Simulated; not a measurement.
Base system: ZnSnP2 in the chalcopyrite structure (space group I-42d, No. 122; a = 5.650 Å, c = 11.325 Å). Axes: x, y, z lie along a, b, c of the conventional cell.

The change: the symmetric strain tensor [0.0060 -0.0106 0.0058; -0.0106 0.0050 -0.0149; 0.0058 -0.0149 -0.0182]; the atoms relax in the strained cell.

Levels (PAW): r2SCAN (500 eV, without spin-orbit coupling); HSE06 (420 eV, no spin-orbit coupling).

The geometry is relaxed with r2SCAN.

- r2SCAN band gap: 1.11 eV

Q: How does going to HSE06 change the band gap?

A: The band gap increases by 0.43 eV, from 1.11 eV to 1.54 eV.

Single points use the geometry relaxed with r2SCAN. No phonon test of stability was made.
